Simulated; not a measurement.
A junction of GaN and ZnO (wurtzite type) with the (10-10) plane, the lattice of ZnO, an extra in-plane strain of -3 %, plain interfaces has a valence offset of -0.85 eV and a conduction offset of -1.51 eV (ZnO less GaN; cell of 4/4 layers).

Plane-wave PAW runs of the program at 420 eV without spin–orbit coupling: superlattices relaxed at PBE give the line-up of the potential, and HSE06 the edges of the strained bulks, on coarser meshes and at the points of PBE's edges. Conduction edges are the lowest valleys, and lattices are PBE's, which mostly lie over measured ones. Materials are held in the type named, stable or not, and perovskites are cubic and untilted by symmetry.

The pair is picked from cases where an offset moves by 0.05 eV or more; larger jumps than 0.2 eV per 1 % of strain, or 0.6 eV, are left out as doubtful line-ups.

Question: How do they change on going to an extra in-plane strain of +1 %, all else kept?

Answer: The valence offset moves by -0.06 eV to -0.91 eV, and the conduction offset moves by +0.44 eV to -1.07 eV.
